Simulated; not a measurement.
A structure of (MgSe)6/(AgCl)6 rock salt (001) superlattice on MgSe off equilibrium:

```yaml
crystal:
  lattice:
    - [3.89453, 0.00000, 0.00000]
    - [0.00000, 3.89453, 0.00000]
    - [0.00000, 0.00000, 33.55417]
  atoms:
    - { symbol: Mg, position: [0.00000, 0.00000, 0.00000] }
    - { symbol: Se, position: [0.50000, 0.50000, 0.00000] }
    - { symbol: Mg, position: [0.50000, 0.50000, 0.08207] }
    - { symbol: Se, position: [0.00000, 0.00000, 0.08207] }
    - { symbol: Mg, position: [0.00000, 0.00000, 0.16413] }
    - { symbol: Se, position: [0.50000, 0.50000, 0.16413] }
    - { symbol: Mg, position: [0.50000, 0.50000, 0.24620] }
    - { symbol: Se, position: [0.00000, 0.00000, 0.24620] }
    - { symbol: Mg, position: [0.00000, 0.00000, 0.32827] }
    - { symbol: Se, position: [0.50000, 0.50000, 0.32827] }
    - { symbol: Mg, position: [0.50000, 0.50000, 0.41034] }
    - { symbol: Se, position: [0.00000, 0.00000, 0.41034] }
    - { symbol: Ag, position: [0.00000, 0.00000, 0.49367] }
    - { symbol: Cl, position: [0.50000, 0.50000, 0.49367] }
    - { symbol: Ag, position: [0.50000, 0.50000, 0.57827] }
    - { symbol: Cl, position: [0.00000, 0.00000, 0.57827] }
    - { symbol: Ag, position: [0.00000, 0.00000, 0.66287] }
    - { symbol: Cl, position: [0.50000, 0.50000, 0.66287] }
    - { symbol: Ag, position: [0.50000, 0.50000, 0.74747] }
    - { symbol: Cl, position: [0.00000, 0.00000, 0.74747] }
    - { symbol: Ag, position: [0.00000, 0.00000, 0.83207] }
    - { symbol: Cl, position: [0.50000, 0.50000, 0.83207] }
    - { symbol: Ag, position: [0.50000, 0.50000, 0.91667] }
    - { symbol: Cl, position: [0.00000, 0.00000, 0.91667] }
```

Method: PBE (plane waves to 420 eV, PAW). Scalar-relativistic, without spin–orbit coupling. Its k-point mesh 6×6×1, Fermi–Dirac width 0.01 eV.

Problem. What forces act on the atoms (eV/Å, in the order given), and what is the pressure?

Solution. 
```csv
atom,Fx,Fy,Fz
Mg1,0.000,0.000,-0.024
Se2,0.000,0.000,-0.130
Mg3,0.000,0.000,-0.008
Se4,0.000,0.000,-0.007
Mg5,0.000,0.000,0.001
Se6,0.000,0.000,0.003
Mg7,0.000,0.000,-0.001
Se8,0.000,0.000,-0.003
Mg9,0.000,0.000,0.008
Se10,0.000,0.000,0.007
Mg11,0.000,0.000,0.024
Se12,0.000,0.000,0.130
Ag13,0.000,0.000,-0.175
Cl14,0.000,0.000,-0.080
Ag15,0.000,0.000,0.025
Cl16,0.000,0.000,-0.012
Ag17,0.000,0.000,0.000
Cl18,0.000,0.000,0.001
Ag19,0.000,0.000,0.000
Cl20,0.000,0.000,-0.001
Ag21,0.000,0.000,-0.025
Cl22,0.000,0.000,0.012
Ag23,0.000,0.000,0.175
Cl24,0.000,0.000,0.080
```

Pressure: 0.61 GPa.
